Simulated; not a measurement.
## FeNi3: ↑↑↓↓↑↓↓↓ start, q = (0, 0, 1/2), 8 atoms

The parent structure is FeNi3 in the Cu3Au type structure (space group Pm-3m, No. 221; a = 3.489 Å; ferromagnetic).

Now apply this change: the moments start antiparallel in the pattern ↑↑↓↓↑↓↓↓ in a 8-atom cell (cell doubled with q = (0, 0, 1/2) in the reciprocal basis of the base), and the cell is relaxed again.

Computed with PBEsol, no spin-orbit coupling. k-mesh 13×13×13 (Γ-centred); smearing 0.05 eV (Fermi–Dirac).

| quantity | base | changed | shift |
|---|---|---|---|
| volume per atom | 10.62 Å³ | 10.62 Å³ | 0.00 Å³ |
| space group (of the atoms, moments ignored) | Pm-3m (No. 221) | Pm-3m (No. 221) | – |
| shortest interatomic distance | 2.467 Å | 2.467 Å | 0.000 Å |
| energy relative to the base (σ→0) | 0.00 eV/atom | 0.00 eV/atom | 0.00 eV/atom |
| band gap | zero | zero | – |
| magnetic state | ferromagnetic | ferromagnetic | – |
| largest site moment | 2.84 μB | 2.84 μB | 0.00 μB |

Final structure:

```xyz
4
Lattice="3.4891 0.0000 0.0000 0.0000 3.4891 0.0000 0.0000 0.0000 3.4891" Properties=species:S:1:pos:R:3 pbc="T T T"
Ni     0.0000     1.7445     1.7445
Ni     1.7445     1.7445     0.0000
Ni     1.7445     0.0000     1.7445
Fe     0.0000     0.0000     0.0000
```

Cost of the whole job for the changed cell (relaxation, final SCF and bands): about 7 core-minutes (a rough figure).

Other magnetic orders, which the real material may have, were not ruled out. Whether these cells are dynamically stable was not tested. The seeded antiparallel moments were not kept: the run fell back to the ferromagnetic state of the base, and the final structure is given in its 4-atom cell. The zero shifts therefore compare the same state with itself and say nothing about the energy of the antiparallel order.
